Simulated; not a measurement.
Starting structure for the (111) surface of RuAl in its 1x1 cell (cut with top plane Ru, bottom plane Ru), outermost plane spacing 0.87 Å in the ideal cut (one of several cuts of this face), with 1 Ru a cell over the bulk's ratio.

```yaml
crystal:
  lattice:
    - [4.24774, 0.00000, 0.00000]
    - [-2.12387, 3.67865, 0.00000]
    - [0.00000, 0.00000, 26.50000]
  atoms:
    - { symbol: Ru, position: [0.66667, 0.33333, 0.30368] }
    - { symbol: Al, position: [0.33333, 0.66667, 0.33640] }
    - { symbol: Ru, position: [0.00000, 0.00000, 0.36912] }
    - { symbol: Al, position: [0.66667, 0.33333, 0.40184] }
    - { symbol: Ru, position: [0.33333, 0.66667, 0.43456] }
    - { symbol: Al, position: [0.00000, 0.00000, 0.46728] }
    - { symbol: Ru, position: [0.66667, 0.33333, 0.50000] }
    - { symbol: Al, position: [0.33333, 0.66667, 0.53272] }
    - { symbol: Ru, position: [0.00000, 0.00000, 0.56544] }
    - { symbol: Al, position: [0.66667, 0.33333, 0.59816] }
    - { symbol: Ru, position: [0.33333, 0.66667, 0.63088] }
    - { symbol: Al, position: [0.00000, 0.00000, 0.66360] }
    - { symbol: Ru, position: [0.66667, 0.33333, 0.69632] }
```

The numbers are results of PBE (plane waves to 420 eV, PAW), not measurements.

Model: 13-atom slab, Al6Ru7, 10.4 Å thick at the start (thin: gaps and levels are the slab's own), 10x10x1 mesh, Fermi-Dirac 0.1 eV, dipole correction, all atoms relaxed; held to the start's symmetry, so lower structures may exist; no spin, no spin-orbit, no U.

Problem. Which atoms move most when this structure relaxes, how far, and what energy is gained?

Solution. the energy falls by 0.23 eV. Moves over a fifth of the largest (Å, atoms counted from 1):

| atom | Δx | Δy | Δz |
|---|---|---|---|
| Ru1 | 0.00 | 0.00 | 0.18 |
| Ru13 | 0.00 | 0.00 | -0.18 |
| Ru3 | 0.00 | 0.00 | -0.08 |
| Ru11 | 0.00 | 0.00 | 0.08 |
| Al4 | 0.00 | 0.00 | 0.05 |
| Al10 | 0.00 | 0.00 | -0.05 |
| Al6 | 0.00 | 0.00 | -0.04 |
| Al8 | 0.00 | 0.00 | 0.04 |

Path of the relaxation:

```tsv
step	E − E_final (eV)	largest force component (eV/Å)
1	0.235	1.132
2	0.017	0.341
3	0.001	0.098
4	0.000	0.018
5	0.000	0.018
```
